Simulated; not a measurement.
Consider a (001) superlattice of 3 unit cells of PbTiO3 and 2 of SrHfO3 (both in the cubic perovskite type), in-plane lattice that of SrHfO3; the cell holds Pb3O15Ti3Sr2Hf2 (PbTiO3 and SrHfO3 held in this type, which need not be the stable form; untilted and without in-plane polar shifts, as the cell's symmetry holds it, where a distortion can lie lower; along the normal the atoms are relaxed, into a polar state with Pb shifted against O).

Calculation: PBE (plane waves to 420 eV, PAW). Spin–orbit coupling is left out; the runs are not spin-polarised; with elements this heavy it can move edges by tenths of an eV. Its k-point mesh 6×6×2, Fermi–Dirac width 0.01 eV.

Predict its period and gap.


```
Quantity                                                                                  Result
-------------------------------------------------------------------------  ---------------------
period                                                                                   20.07 Å
in-plane lattice vector                                                                  4.150 Å
strain of bulk PbTiO3 held on this lattice, in plane and along the normal  +4.64 %, then -3.21 %
PBE gap of the superlattice over the mesh and listed points off it                       1.68 eV
```
